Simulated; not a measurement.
Wurtzite ZnTe (metastable phase), treated with r²SCAN+SOC (PAW).

Run with plane-wave cutoff 560 eV, 12×12×6 k mesh (along the axes of the cell as run), Fermi–Dirac smearing 0.01 eV, PAW data made under PBE.

Computed points:

| V (Å³/atom) | E − E_lowest (meV/atom) | P (GPa) |
|---|---|---|
| 27.460 | 7.57 | 2.199 |
| 28.032 | 1.82 | 1.039 |
| 28.605 | 0.00 | 0.002 |
| 29.177 | 1.69 | -0.929 |
| 29.749 | 6.51 | -1.760 |

Estimate the bulk modulus and its pressure derivative from these points.

V0 = 28.605 Å³/atom, B0 = 49.1 GPa, B′ = 4.6 (fit to the energies at full precision).

Shape and atoms are relaxed at each volume.

Note: the bulk modulus comes from volumes at which shape and atoms were relaxed.

Computed values are for the static lattice.

Cost on a shared machine: about 2.6 core-hours (a rough figure).
